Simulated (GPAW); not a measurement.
Input and output of a self-consistent single point for InN (P6_3mc, 8 atoms in the cell) (GPAW).

Level of theory: PBE, GPAW PAW datasets PBE (gpaw-data 1.0.1) (plane waves; GPAW).

The change in words: lattice scaled by 0.98. Reference geometry:
```xyz
8
Lattice="3.4006 0.0000 0.0000 -1.7003 2.9450 0.0000 0.0000 0.0000 11.1328" Properties=species:S:1:pos:R:3 pbc="T T T"
In     0.0000     0.0000     0.0000
In     0.0000     0.0000     5.5664
In     1.7003     0.9817     8.3516
In     0.0000     1.9634     2.7852
N      0.0000     0.0000     9.0416
N      0.0000     0.0000     3.4752
N      1.7003     0.9817     6.2710
N      0.0000     1.9634     0.7046
```

Reference input (self-consistent single point, DFT PBE, plane waves, GPAW PAW datasets PBE (gpaw-data 1.0.1)): mode = pw; ecut = 900 eV; xc = PBE; kpts = 9 9 3; mesh shift (steps) = 0 0 0; occupations.name = fermi-dirac; occupations.width = 0.1 eV; nbands = -14; convergence.density = 1e-05 e/electron; symmetry.symmorphic = false; symmetry.tolerance = 0.0005; maxiter = 120. This run's input differs from it in these lines:

```diff
@@ -5,13 +5,13 @@
 atoms = Atoms(['In', 'In', 'In', 'In', 'N', 'N', 'N', 'N'],
-              cell=[[3.400621, 0.000000, 0.000000],
-                    [-1.700311, 2.945024, 0.000000],
-                    [0.000000, 0.000000, 11.132762]],
+              cell=[[3.332609, 0.000000, 0.000000],
+                    [-1.666305, 2.886124, 0.000000],
+                    [0.000000, 0.000000, 10.910107]],
               positions=[[0.000000, 0.000000, 0.000000],
-                         [0.000000, 0.000000, 5.566381],
-                         [1.700312, 0.981674, 8.351575],
-                         [-0.000002, 1.963350, 2.785194],
-                         [0.000000, 0.000000, 9.041584],
-                         [0.000000, 0.000000, 3.475203],
-                         [1.700312, 0.981674, 6.270974],
-                         [-0.000002, 1.963350, 0.704593]],
+                         [0.000000, 0.000000, 5.455053],
+                         [1.666306, 0.962040, 8.184544],
+                         [-0.000002, 1.924084, 2.729491],
+                         [0.000000, 0.000000, 8.860753],
+                         [0.000000, 0.000000, 3.405699],
+                         [1.666306, 0.962040, 6.145554],
+                         [-0.000002, 1.924084, 0.690501]],
               pbc=True)
```

Log, with long lists cut:

```
     iter     time        total  log10-change:
                         energy   eigst   dens
iter:   1 --:--:--   -51.283867
iter:   2 --:--:--   -48.645015   -1.51  -0.87
iter:   3 --:--:--   -41.872936   -0.68  -0.93
iter:   4 --:--:--   -41.780421   -1.73  -1.38
iter:   5 --:--:--   -41.747119   -2.53  -1.52
iter:   6 --:--:--   -41.734184   -3.21  -2.51
iter:   7 --:--:--   -41.740230c  -4.29  -2.67
iter:   8 --:--:--   -41.731408c  -3.58  -2.53
iter:   9 --:--:--   -41.731958c  -4.34  -3.07
iter:  10 --:--:--   -41.731813c  -4.22  -3.13
iter:  11 --:--:--   -41.731409c  -4.83  -3.16
iter:  12 --:--:--   -41.731420c  -6.16  -3.75
iter:  13 --:--:--   -41.731382c  -6.23  -3.80
iter:  14 --:--:--   -41.731363c  -7.01  -3.90
iter:  15 --:--:--   -41.731346c  -6.42  -3.98
iter:  16 --:--:--   -41.731346c  -7.60c -4.02
iter:  17 --:--:--   -41.731345c  -7.52c -4.10
iter:  18 --:--:--   -41.731338c  -7.16  -4.17
iter:  19 --:--:--   -41.731338c  -7.53c -4.44
iter:  20 --:--:--   -41.731338c  -7.81c -4.61
iter:  21 --:--:--   -41.731337c  -7.73c -4.66
iter:  22 --:--:--   -41.731337c  -8.25c -4.90
iter:  23 --:--:--   -41.731337c  -9.63c -5.12c
Converged after 23 iterations.

Dipole moment: (-0.000000, 0.000000, -2.240761) |e|*Ang

Energy contributions relative to reference atoms: (reference = -645828.564658)

Kinetic:       +197.708204
Potential:     -170.211314
External:        +0.000000
XC:             -69.691306
Entropy (-ST):   -0.003651
Local:           +0.464905
SIC:             +0.000000
--------------------------
Free energy:    -41.733162
Extrapolated:   -41.731337

Showing only first 2 kpts
 Kpt  Band  Eigenvalues  Occupancy
  0    34      8.81571    1.83328
  0    35      8.81572    1.83327
  0    36      8.90803    1.62744
  0    37     11.38232    0.00000

  1    34      8.73723    1.92033
  1    35      8.73724    1.92033
  1    36      9.81322    0.00102
  1    37     10.71687    0.00000

Fermi level: 9.05547

No gap
   [... lines left out ...]
  2 In   -0.00000   -0.00000   -0.01330
  3 In    0.00000    0.00000   -0.01330
  4 N    -0.00000   -0.00000    0.13326
  5 N     0.00000    0.00000    0.13326
  6 N     0.00000    0.00000   -0.12637
  7 N    -0.00000   -0.00000   -0.12637

Stress tensor:
    -0.243799    -0.000000     0.000000
    -0.000000    -0.243799     0.000000
     0.000000     0.000000    -0.236518
Stress (GPa, Voigt): [-39.0609 -39.0609 -37.8943   0.       0.      -0.    ]
```

The run converged in 23 iterations. GPAW prints stress with tension positive. Against the reference run the free energy rises by 157 meV/atom and the largest force goes from 0.126 to 0.133 eV/Å.

At such cutoffs GPAW's stress carries a finite-basis (Pulay) error, which enters relaxed cells too; its log prints stress with tension positive.

The starting cell was generated: these elements placed on a structure prototype, without a prior relaxation; it need not be a known phase or ordering of this composition. Its lattice was rescaled by a random factor within 2.5 % of one. For this run, on top of that: lattice scaled by 0.98. The run gives no clean gap (levels at the Fermi energy touch, overlap or are partly filled at this smearing), which alone does not show that the compound is a metal.

Cost on one core of a shared machine: roughly 7 min.
